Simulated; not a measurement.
Start of a relaxation of (Si)16/(ZnS)4 zinc blende (110) superlattice on Si:

```
CELL_PARAMETERS angstrom
      3.86904     0.00000     0.00000
      0.00000     5.46735     0.00000
      0.00000     0.00000    38.64232
ATOMIC_POSITIONS crystal
  Si 0.00000 0.00000 0.00000
  Si 0.50000 0.25000 0.00000
  Si 0.50000 0.50000 0.05006
  Si 0.00000 0.75000 0.05006
  Si 0.00000 0.00000 0.10012
  Si 0.50000 0.25000 0.10012
  Si 0.50000 0.50000 0.15019
  Si 0.00000 0.75000 0.15019
  Si 0.00000 0.00000 0.20025
  Si 0.50000 0.25000 0.20025
  Si 0.50000 0.50000 0.25031
  Si 0.00000 0.75000 0.25031
  Si 0.00000 0.00000 0.30037
  Si 0.50000 0.25000 0.30037
  Si 0.50000 0.50000 0.35044
  Si 0.00000 0.75000 0.35044
  Si 0.00000 0.00000 0.40050
  Si 0.50000 0.25000 0.40050
  Si 0.50000 0.50000 0.45056
  Si 0.00000 0.75000 0.45056
  Si 0.00000 0.00000 0.50062
  Si 0.50000 0.25000 0.50062
  Si 0.50000 0.50000 0.55068
  Si 0.00000 0.75000 0.55068
  Si 0.00000 0.00000 0.60075
  Si 0.50000 0.25000 0.60075
  Si 0.50000 0.50000 0.65081
  Si 0.00000 0.75000 0.65081
  Si 0.00000 0.00000 0.70087
  Si 0.50000 0.25000 0.70087
  Si 0.50000 0.50000 0.75093
  Si 0.00000 0.75000 0.75093
  Zn 0.00000 0.00000 0.80084
  S  0.50000 0.25000 0.80084
  Zn 0.50000 0.50000 0.85059
  S  0.00000 0.75000 0.85059
  Zn 0.00000 0.00000 0.90034
  S  0.50000 0.25000 0.90034
  Zn 0.50000 0.50000 0.95009
  S  0.00000 0.75000 0.95009
```

Computed with PBE (plane waves to 420 eV, PAW). Spin–orbit coupling is left out. Its k-point mesh 6×5×1, Fermi–Dirac width 0.01 eV.

Held fixed: cell quantities a, b, angles; free forces relaxed under 0.02 eV/Å.

Question: What does it relax into, and how much energy is released?

Answer: The energy falls by 0.363 eV, and the end has space group Pmn2_1, which the start had and the run cannot lower.

```
CELL_PARAMETERS angstrom
      3.86904     0.00000     0.00000
      0.00000     5.46735     0.00000
      0.00000     0.00000    38.65409
ATOMIC_POSITIONS crystal
  Si 0.00000 0.00294 0.00126
  Si 0.50000 0.24945 0.00000
  Si 0.50000 0.48508 0.05097
  Si 0.00000 0.73420 0.04958
  Si 0.00000 0.98689 0.09973
  Si 0.50000 0.23661 0.10082
  Si 0.50000 0.48661 0.15069
  Si 0.00000 0.73655 0.14995
  Si 0.00000 0.98670 0.20011
  Si 0.50000 0.23651 0.20060
  Si 0.50000 0.48668 0.25054
  Si 0.00000 0.73654 0.25021
  Si 0.00000 0.98662 0.30030
  Si 0.50000 0.23656 0.30053
  Si 0.50000 0.48664 0.35054
  Si 0.00000 0.73654 0.35036
  Si 0.00000 0.98664 0.40039
  Si 0.50000 0.23654 0.40058
  Si 0.50000 0.48662 0.45064
  Si 0.00000 0.73656 0.45041
  Si 0.00000 0.98668 0.50039
  Si 0.50000 0.23654 0.50072
  Si 0.50000 0.48670 0.55083
  Si 0.00000 0.73651 0.55034
  Si 0.00000 0.98661 0.60025
  Si 0.50000 0.23655 0.60098
  Si 0.50000 0.48689 0.65120
  Si 0.00000 0.73661 0.65011
  Si 0.00000 0.98508 0.69997
  Si 0.50000 0.23420 0.70136
  Si 0.50000 0.50294 0.74968
  Si 0.00000 0.74945 0.75094
  Zn 0.00000 0.02460 0.79846
  S  0.50000 0.29661 0.80027
  Zn 0.50000 0.56118 0.85004
  S  0.00000 0.80649 0.85183
  Zn 0.00000 0.06118 0.90089
  S  0.50000 0.30649 0.89910
  Zn 0.50000 0.52460 0.95247
  S  0.00000 0.79661 0.95066
```
